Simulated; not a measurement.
# Effect of Mo on a W site in WC

Base system: a 28-atom supercell of WC (space group P-6m2, No. 187; a = 2.899 Å, c = 2.828 Å) at its relaxed geometry.

Perturbation: one W atom is replaced by Mo, atoms relaxed at fixed cell.

The values are results of Kohn–Sham DFT with the PBEsol functional, run with PAW and 420 eV plane waves, without spin-orbit coupling, earlier PAW set, not measurements. Γ-centred 6×7×4 mesh, Fermi–Dirac width 0.05 eV.

```json
{
 "pressure": "-0.4 GPa (base 0.0 GPa)",
 "energy_gained_by_relaxation": "0.00 eV",
 "largest_displacement_of_a_host_atom_from_its_site_in_the_perfect_cell": "0.00 Å",
 "mean_distance_from_the_defect_site_to_its_nearest_host_atoms": "219 pm (base 219 pm)"
}
```

The cell is small, so the values are those of an ordered compound at a high defect concentration; dilute-limit values will differ. The Mo atom started on the ideal W site. The supercell with the defect has no symmetry (P1), so none constrained the relaxation. The final runs are not spin-polarised. The defect cell is not spin-polarised.
